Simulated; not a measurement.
**The (210) surface of diamond in its 1x1 cell, relaxed from an ideal cut (the real face may reconstruct), outermost plane spacing 0.40 Å in the ideal cut**

Level of theory: PBE (plane waves to 420 eV, PAW).

Model: 29-atom slab, 11.2 Å thick at the start, 8x7x1 mesh, Fermi-Dirac 0.025 eV, dipole correction, all atoms relaxed; symmetry of the start imposed; no spin, no spin-orbit, no U.

```yaml
surface energy (mean of both faces): 356 meV/Å^2
surface_energy_before_relaxation: 7.45 J/m²
ionisation potential (bulk valence edge below the top vacuum level): 6.28 eV
electron affinity (the ionisation potential less the bulk band gap): 2.15 eV
gap_of_the_slab_on_its_k_mesh: 1.94 eV
highest_filled_level_below_the_top_vacuum_level: 6.21 eV
energy_released_by_relaxation: 3.12 eV
cost: very roughly 9 core-minutes
```
